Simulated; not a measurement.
# Cu vacancy + Re on the Cu site (V_Cu+Re_Cu) in fcc Cu

These are PBE, PAW (plane waves to 420 eV) values and carry that method's errors. Details: 32-site cell; 6×6×6 shifted k-points; start: the Cu site; Cu 2.57 Å away; no spin–orbit coupling; no Hubbard U; energies good to tenths of an eV; the relaxation kept the symmetry of the starting site; relaxed from one start, so a lower configuration may exist.

Neighbours after relaxation, in Å: of the emptied site: Re 2.51, Cu 2.52, Cu 2.52, Cu 2.54, Cu 2.54, Cu 2.54, Cu 2.54, Cu 2.54 (the shell may go on); of the Re atom: Cu 2.55, Cu 2.55, Cu 2.55, Cu 2.55, Cu 2.58, Cu 2.58, Cu 2.60, Cu 2.60 (the shell may go on).

Formation energies E_f are those of the neutral cell. Chemical conditions: host crystal and elements as references (Δμ(Cu) = 0.00 eV, Δμ(Re) = 0.00 eV; Re taken from its element, since no compound that bounds it was computed at this level; only phases computed here count, gases as isolated molecules at 0 K). Reference phases: Cu: fcc Cu, Re: hcp Re.

The name describes the start; the neighbours show where the atoms ended.

```json
[
 {"charge": "0", "moment (μB)": "not spin-polarised", "point group": "C2v", "largest move off a lattice site (Å)": "0.05", "E_f, host crystal and elements as references (eV)": "3.13"}
]
```

Point groups are those of the whole cell at tolerances of 0.03 and 0.1 Å ("near" where only the looser one holds); none is given for unsettled states.

All states together cost very roughly 40 core-minutes.
